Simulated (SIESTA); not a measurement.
**A self-consistent single point of ZrCrF6 (Fm-3m, 8 atoms in the cell) with SIESTA**

Method: GGA PBEsol, numerical atomic orbitals TZP, PseudoDojo PBEsol standard norm-conserving potentials (rewritten from UPF to PSML) (SIESTA 5.4.2).

The input file:

```
# files in the folder: Zr.psml Cr.psml F.psml (PseudoDojo PBEsol standard)
SystemName  ZrCrF6
SystemLabel zrcrf6

NumberOfAtoms                8
NumberOfSpecies              3
%block ChemicalSpeciesLabel
  1 40 Zr
  2 24 Cr
  3 9 F
%endblock ChemicalSpeciesLabel
LatticeConstant              5.816175 Ang
%block LatticeVectors
     0.000000000    0.707106818    0.707106818
     0.707106818    0.000000000    0.707106818
     0.707106818    0.707106818    0.000000000
%endblock LatticeVectors
AtomicCoordinatesFormat      Ang
%block AtomicCoordinatesAndAtomicSpecies
     4.112657000    4.112657000    4.112657000  1
     0.000000000    0.000000000    0.000000000  2
     4.112657000    6.133205384    4.112657000  3
     4.112657000    2.092108616    4.112657000  3
     2.092108616    4.112657000    4.112657000  3
     6.133205384    4.112657000    4.112657000  3
     4.112657000    4.112657000    6.133205384  3
     4.112657000    4.112657000    2.092108616  3
%endblock AtomicCoordinatesAndAtomicSpecies

XC.functional                GGA
XC.authors                   PBEsol
PAO.BasisSize                TZP
PAO.EnergyShift              0.01 Ry
MeshCutoff                   300 Ry
%block kgrid.MonkhorstPack
    5   0   0  0.0
    0   5   0  0.0
    0   0   5  0.0
%endblock kgrid.MonkhorstPack
OccupationFunction           FD
ElectronicTemperature        0.1 eV
Spin                         polarized
%block DM.InitSpin
  1 +0.00
  2 +3.00
  3 +0.00
  4 +0.00
  5 +0.00
  6 +0.00
  7 +0.00
  8 +0.00
%endblock DM.InitSpin

MaxSCFIterations             150
SCF.Mixer.Method             Pulay
SCF.Mixer.Weight             0.1
SCF.Mixer.History            6
SCF.DM.Tolerance             1.0E-05
Diag.ParallelOverK           true
WriteForces                  true
Charge.Mulliken              end
```

Output (repeated stretches shortened):

```
reinit: Reading from file input.fdf

reinit: System Name: ZrCrF6
reinit: System Label: zrcrf6

NOTE on units for spin output:
{S} is the spin magnetic moment, in units of the Bohr magneton,
assuming a g-factor for the electron spin of exactly 2.
The spin magnetic moment is then numerically equal to the charge inbalance,
in units of electrons, between the spin-up and -down channels.

coor:   Atomic-coordinates input format  =     Cartesian coordinates
coor:                                          (in Angstroms)

siesta: Atomic coordinates (Bohr) and species
siesta:      7.77180   7.77180   7.77180  1        1
siesta:      0.00000   0.00000   0.00000  2        2
siesta:      7.77180  11.59008   7.77180  3        3
siesta:      7.77180   3.95351   7.77180  3        4
siesta:      3.95351   7.77180   7.77180  3        5
siesta:     11.59008   7.77180   7.77180  3        6
siesta:      7.77180   7.77180  11.59008  3        7
siesta:      7.77180   7.77180   3.95351  3        8

siesta: System type = bulk

initatomlists: Number of atoms, orbitals, and projectors:      8   152   114

siesta: ******************** Simulation parameters ****************************
redata: Spin configuration                          = collinear
redata: Time-Reversal Symmetry                      = T
redata: Number of Atomic Species                    =        3
redata: Mesh Cutoff                                 =   300.0000 Ry
redata: Net charge of the system                    =     0.0000 |e|
redata: Min. number of SCF Iter                     =        0
redata: Max. number of SCF Iter                     =      150
redata: SCF convergence failure will abort job
redata: SCF mix quantity                            = Hamiltonian
redata: Mix DM or H after convergence               =   F
redata: Recompute H after scf cycle                 =   F
redata: Mix DM in first SCF step                    =   T
redata: No kicks to SCF
   [... lines left out ...]
diag: Used triangular part                          = Lower
diag: Absolute tolerance                            =  0.100E-15
diag: Orthogonalization factor                      =  0.100E-05
diag: Memory factor                                 =  1.0000

superc: Internal auxiliary supercell:     5 x     5 x     5  =     125
superc: Number of atoms, orbitals, and projectors:   1000  19000  14250

                        Single-point calculation

superc: Internal auxiliary supercell:     5 x     5 x     5  =     125
superc: Number of atoms, orbitals, and projectors:   1000  19000  14250

outcell: Unit cell vectors (Ang):
        0.000000    4.112657    4.112657
        4.112657    0.000000    4.112657
        4.112657    4.112657    0.000000

outcell: Cell vector modules (Ang)   :    5.816175    5.816175    5.816175
outcell: Cell angles (23,13,12) (deg):     60.0000     60.0000     60.0000
outcell: Cell volume (Ang**3)        :    139.1225
new_DM -- step:     1
Initializing Density Matrix...

Attempting to read DM from file... Failed...
DM filled with atomic data (user-defined):

InitMesh: MESH = 50 x 50 x 50 = 125000
InitMesh: Mesh cutoff (required, used) =   300.000   306.379 Ry

stepf: Fermi-Dirac step function
        iscf     Eharris(eV)        E_KS(eV)     FreeEng(eV)     dDmax    Ef(eV) dHmax(eV)
   scf:    1    -7440.830904    -7683.141949    -7683.508838  0.747698 -0.457117 68.883866
     spin moment: {S} , |S| = {        0.0        0.0    0.39587 }     0.39587
   scf:    2    -7802.572106    -7807.751493    -7807.878553  0.470198 -2.931502 11.933186
     spin moment: {S} , |S| = {        0.0        0.0    3.99182 }     3.99182
   scf:    3    -7810.680369    -7809.269982    -7809.392286  0.017343 -2.917131  9.720799
     spin moment: {S} , |S| = {        0.0        0.0    3.99800 }     3.99800
   scf:    4    -7812.149059    -7811.841388    -7811.947680  0.072440 -3.000423  2.104796
     spin moment: {S} , |S| = {        0.0        0.0    3.99847 }     3.99847
   scf:    5    -7807.763492    -7810.556687    -7810.674251  0.052565 -3.723932  6.267622
     spin moment: {S} , |S| = {        0.0        0.0    4.00000 }     4.00000
   scf:    6    -7809.828498    -7811.483621    -7811.583984  0.073671 -3.802657  3.520231
   [... lines left out ...]
   scf:   10    -7812.034988    -7812.033811    -7812.140587  0.004198 -3.770646  0.097724
     spin moment: {S} , |S| = {        0.0        0.0    4.00000 }     4.00000
   scf:   11    -7812.033766    -7812.033965    -7812.140931  0.000908 -3.776436  0.018152
     spin moment: {S} , |S| = {        0.0        0.0    4.00000 }     4.00000
   scf:   12    -7812.034056    -7812.034016    -7812.140946  0.000137 -3.777081  0.000877
     spin moment: {S} , |S| = {        0.0        0.0    4.00000 }     4.00000
   scf:   13    -7812.034032    -7812.034024    -7812.140946  0.000066 -3.777221  0.001576
     spin moment: {S} , |S| = {        0.0        0.0    4.00000 }     4.00000
   scf:   14    -7812.034019    -7812.034021    -7812.140946  0.000013 -3.777436  0.000076
     spin moment: {S} , |S| = {        0.0        0.0    4.00000 }     4.00000
   scf:   15    -7812.034021    -7812.034021    -7812.140946  0.000001 -3.777440  0.000082
     spin moment: {S} , |S| = {        0.0        0.0    4.00000 }     4.00000
SCF Convergence by DM+H criterion
max |DM_out - DM_in|         :     0.0000012171
max |H_out - H_in|      (eV) :     0.0000824065
SCF cycle converged after 15 iterations

Using DM_out to compute the final energy and forces

siesta: E_KS(eV) =            -7812.0340

siesta: E_KS - E_eggbox =     -7812.0340

siesta: Atomic forces (eV/Ang):
     1   -0.000001   -0.000001   -0.000000
     2    0.000000    0.000000    0.000000
     3   -0.000124    0.028307   -0.000124
     4    0.000125   -0.028306    0.000125
     5   -0.028306    0.000125    0.000125
     6    0.028307   -0.000124   -0.000124
     7   -0.000124   -0.000124    0.028306
     8    0.000125    0.000125   -0.028305
   Tot    0.000002    0.000002    0.000002
   Max    0.028307
   Res    0.014153    sqrt( Sum f_i^2 / 3N )
   Max    0.028307    constrained

Stress tensor Voigt[x,y,z,yz,xz,xy] (kbar):       53.13       53.13       53.13       -0.16       -0.16       -0.16
(Free)E + p*V (eV/cell)    -7816.7545
Target enthalpy (eV/cell)    -7812.1409

siesta: Program's energy decomposition (eV):
siesta: Ebs     =     -1465.422743
siesta: Eions   =     11943.494765
siesta: Ena     =      1965.127771
siesta: Ekin    =      4100.963828
siesta: Enl     =      -481.436538
siesta: Eso     =         0.000000
siesta: Edftu   =         0.000000
siesta: DEna    =        57.085100
siesta: DUscf   =         3.369408
siesta: DUext   =         0.000000
siesta: Ex      =     -1414.047864
siesta: Ec      =       -99.600962
siesta: Exc     =     -1513.648826
siesta: Eharris =     -7812.034021
siesta: Etot    =     -7812.034021
siesta: FreeEng =     -7812.140946

siesta: Stress tensor (static) (eV/Ang**3):
siesta:     0.033162   -0.000097   -0.000097
siesta:    -0.000097    0.033162   -0.000097
siesta:    -0.000097   -0.000097    0.033162

siesta: Cell volume =        139.122530 Ang**3

siesta: Pressure (static):
siesta:                Solid            Molecule  Units
siesta:          -0.00036118         -0.00037013  Ry/Bohr**3
siesta:          -0.03316188         -0.03398408  eV/Ang**3
siesta:         -53.13118462        -54.44850031  kBar

mulliken: Atomic and Orbital Populations:

   [... lines left out ...]

              0.001
   4  3.609   0.798  -0.073   0.189   0.800   0.878   0.878  -0.166  -0.111
             -0.111   0.235   0.145   0.145   0.001   0.001   0.001   0.000

              0.001
   5  3.609   0.798  -0.073   0.189   0.878   0.878   0.800  -0.111  -0.111
             -0.166   0.145   0.145   0.235   0.001   0.000   0.001   0.001

              0.001
   6  3.609   0.798  -0.073   0.189   0.878   0.878   0.800  -0.111  -0.111
             -0.166   0.145   0.145   0.235   0.001   0.000   0.001   0.001

              0.001
   7  3.609   0.798  -0.073   0.189   0.878   0.800   0.878  -0.111  -0.166
             -0.111   0.145   0.235   0.145   0.000   0.001   0.001   0.001

              0.000
   8  3.609   0.798  -0.073   0.189   0.878   0.800   0.878  -0.111  -0.166
             -0.111   0.145   0.235   0.145   0.000   0.001   0.001   0.001

              0.000

mulliken: Qtot =       32.000

Mulliken Atomic Populations:
Atom #   charge [q] valence [e]      Sz [e]  Species
     1     0.919989   11.080011    0.075691  Zr
     2     0.399608   13.600392    3.913458  Cr
     3    -0.219933    7.219933    0.001808  F
     4    -0.219933    7.219933    0.001808  F
     5    -0.219933    7.219933    0.001808  F
     6    -0.219933    7.219933    0.001808  F
     7    -0.219933    7.219933    0.001808  F
     8    -0.219933    7.219933    0.001808  F
 Total    -0.000000                3.999998
```

The run converged in 15 iterations.

The starting cell comes from a database of computed structures (which also holds hypothetical and non-ambient phases and stackings), without a prior relaxation at this level. Its lattice was rescaled by a random factor within 2.5 % of one. With one magnetic atom in the cell only a parallel order is possible. The moment of 4 μB is that of high-spin d⁴ Cr²⁺, which is Jahn–Teller active: the cubic cell holds its octahedron undistorted, and the small forces don't show that this structure is stable against distortion. Values carry the incompleteness of an atom-centred basis. With a pressure of about -5 GPa the cell is away from its equilibrium volume at this level.

Cost on one core of a shared machine: roughly 50 s.
